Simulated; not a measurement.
The parent structure is PbF$_{2}$ in the fluorite structure (space group Fm-3m, No. 225; a = 6.0007 Å). Axes: x, y, z lie along the cube axes.

Method: DFT with PBE, PAW potentials and a 420 eV plane-wave cutoff, no spin-orbit coupling.

For the base:

- Pressure = 0.00 GPa
- Valley order = X along ⟨100⟩ 4.42 eV; L along ⟨111⟩ 5.03 eV; a point along ⟨110⟩, about 0.6 Å⁻¹ from Γ 5.40 eV

The change: compressive biaxial strain of 1.67 % in the plane normal to [111], as in epitaxy on a mismatched substrate; the out-of-plane cell vector and the atoms relax.

Problem. Estimate the effect on the ratio −ε⊥/ε∥, pressure and valley order.

Solution. The ratio −ε⊥/ε∥ comes out as 1.17; the pressure (mean of the normal stresses, compression positive) goes from zero to 1.01 GPa; the valley order (the lowest conduction-band minima on the path, energy above the VBM, named in the base's zone) goes from X along ⟨100⟩ 4.42 eV; L along ⟨111⟩ 5.03 eV; a point along ⟨110⟩, about 0.6 Å⁻¹ from Γ 5.40 eV to X along [010] 4.41 eV; L along [111] 4.88 eV; L along [1-1-1] 5.07 eV; a point along [1-10], about 0.6 Å⁻¹ from Γ 5.40 eV.

Spin-orbit coupling, missing from the scalar runs, can matter with Pb. The levels and masses belong to the bands next to the band gap. No phonon test of stability was made.
